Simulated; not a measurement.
Pressure series in KMgF3

Consider KMgF3 in the cubic perovskite structure (space group Pm-3m, No. 221; a = 4.0541 Å).

Cell and atoms are relaxed at each pressure.

Method: PBE (PAW; 420 eV plane waves; without spin-orbit coupling).

Notes on the quantities. enthalpy: H = E + PV relative to the base's energy.

| variant | band gap | enthalpy | shortest interatomic distance |
|---|---|---|---|
| base | 6.96 eV | – | 2.027 Å |
| pressure −2 GPa | 6.73 eV | -0.17 eV/atom | 2.049 Å |
| pressure −1 GPa | 6.85 eV | -0.08 eV/atom | (withheld) |
| pressure 0.3 GPa | 6.99 eV | +0.02 eV/atom | 2.024 Å |
| pressure 0.7 GPa | 7.03 eV | +0.06 eV/atom | 2.020 Å |
| pressure 1.5 GPa | 7.12 eV | +0.12 eV/atom | (withheld) |
| pressure 3 GPa | 7.26 eV | +0.24 eV/atom | (withheld) |
| pressure 5 GPa | 7.44 eV | +0.40 eV/atom | 1.984 Å |
| pressure 7.5 GPa | 7.65 eV | +0.59 eV/atom | 1.966 Å |
| pressure 10 GPa | (withheld) | +0.78 eV/atom | 1.950 Å |

Q: Some entries are withheld; estimate them.

A: 
- pressure −1 GPa, shortest interatomic distance: 2.038 Å
- pressure 1.5 GPa, shortest interatomic distance: 2.013 Å
- pressure 3 GPa, shortest interatomic distance: 1.999 Å
- pressure 10 GPa, band gap: 7.85 eV

Load acts through the strain it causes; cell and atoms are relaxed under it. No phonon test of stability was made. No other phases were tried under pressure.
